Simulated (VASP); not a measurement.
**ZrSe2: energy against strain**

ZrSe2 (1T layered, P-3m1, 24.807 Å³/atom and stress up to 0.18 GPa in the relaxed cell, c along z) under an equal strain ε along x and y, with z held. PBEsol in VASP (plane waves, PAW), 480 eV, 10×10×6 Γ-centred mesh, Gaussian smearing 0.05 eV; ions are relaxed, or left where forces stay under 0.02 eV/Å, within the symmetry of each cell.

Here s stands for strain and y for E less E0.

| strain (%) | E less E0 (meV/atom) |
|---|---|
| -1.50 | 3.26 |
| -1.00 | 1.21 |
| -0.50 | 0.12 |
| 0.00 | 0.00 |
| 0.50 | 0.85 |
| 1.00 | 2.70 |
| 1.50 | 5.49 |
| 3.00 | ? |

### Question
Using a parabola, estimate the missing y at s = 3.00 from the other rows, showing the fit.

### Answer
Least squares gives y = 0.002 + 0.7429·s + 1.9448·s². Residuals (row less fit): -0.003, 0.006, 0.003, -0.002, -0.010, 0.010, -0.002; standard error 0.008 (degrees of freedom: 4). Twice the quadratic coefficient over the volume, 2 × 1.9448 meV × 10⁴ × 0.1602 / 24.807 Å³, is the elastic constants 2(C11 + C12) = 251.2 ± 0.5 GPa (± standard error of the fit, which holds the terms cut off). At the withheld row, y = 0.002 + 0.7429 × 3.0 + 1.9448 × 3.0² = 19.734 meV/atom. The calculation gives 19.25 meV/atom, 0.484 meV/atom below the prediction (2.5 % of the range of y in the table). The row lies outside the fitted rows, so this is an extrapolation. From the scatter of the fitted rows alone, a prediction at this place has a standard error of 0.031 meV/atom, so the miss is 15.6 times that.

A polynomial of degree 3 through the 12 other runs of the series gives 19.38 there, so most of the miss is curvature that the fit leaves out. This level leaves no gap over 0.05 eV at strain -1.50, -1.00 %. For ZrSe2: without a dispersion term in the relaxation, distances and binding between the weakly bound layers, chains or molecules are unreliable, and so is what depends on them. Rows are the converged runs of the series near zero and its far end, less any whose ions stayed unrelaxed beside relaxed ones; series whose fitted rows scatter by over a few per cent of the range, as at a crossing or softening among them, aren't shown in this form. Most that stay on the fit to the last digits aren't either.
